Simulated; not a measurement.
Charge-transition levels above the valence-band maximum in zinc-blende BN (eV), each charge state at its own geometry relaxed with PBE and evaluated with PBE, r2SCAN. Host gaps: PBE 4.46 eV, r2SCAN 4.99 eV. Cell and caveats: 64-site cell; 2×2×2 shifted k-points; charged states image-corrected; no Hubbard U; corrections pass 1 eV, so highly charged states may be off by several tenths; flagged in the runs: for some of the defects a doubtful potential alignment, a strain field that reaches the edge of the cell, host ions not shown at rest.

```tsv
defect	PBE	r2SCAN
N interstitial started as a split pair with N (0/−1)	2.62	2.78
H on the N site (0/−1)	4.26	4.42
N vacancy + 1 H (0/−1)	4.26	4.42
As on the N site (+1/0)	0.30	0.35
Mg on the B site + N vacancy (+1/0)	0.41	0.69
H on the N site (+2/+1)	2.28	2.55
Mg interstitial (+1/0)	3.41	3.81
Mn on the B site (+1/0)	1.52	1.63
Mg interstitial (+2/+1)	3.04	3.30
```

PBE less r2SCAN: over the 9 rows with both numbers (drawn at random from the settled rows of this host; unsettled states are left out), mean -0.21 eV, median -0.16 eV, mean size 0.21 eV, from -0.40 to -0.05 eV. H on the N site and the N vacancy + 1 H are the same defect reached from two starts, so its (0/−1) level counts twice here.
